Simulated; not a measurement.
**A computed series for Mg3Sb2: pressure series**

Start from Mg3Sb2 (space group P-3m1, No. 164; a = 4.567 Å, c = 7.247 Å).

Cell and atoms are relaxed at each pressure.

Levels (PAW): r2SCAN (500 eV, without spin-orbit coupling); HSE06 (420 eV, scalar-relativistic without spin-orbit coupling).

Band gaps by level, all at the geometries relaxed with r2SCAN:

| case | r2SCAN | HSE06 |
|---|---|---|
| base | 0.61 eV | 0.68 eV |
| pressure −2 GPa | 0.62 eV | 0.62 eV |
| pressure −1 GPa | 0.63 eV | 0.64 eV |
| pressure 1.8 GPa | 0.55 eV | 0.63 eV |
| pressure 4.2 GPa | 0.48 eV | 0.56 eV |
| pressure 9 GPa | 0.34 eV | 0.42 eV |
| pressure 18 GPa | 0.09 eV | 0.17 eV |

Single points use the geometry relaxed with r2SCAN. The hybrid gap comes from the SCF mesh plus the semilocal run's edge points and a few special points and is an upper bound. With Sb present, leaving out spin-orbit coupling can change the band edges. Load acts through the strain it causes; cell and atoms are relaxed under it. Whether these cells are dynamically stable was not tested. Competing high-pressure phases were not computed. A zero or small gap of Mg3Sb2 under pressure 18 GPa can be the functional's error rather than a property of the material.
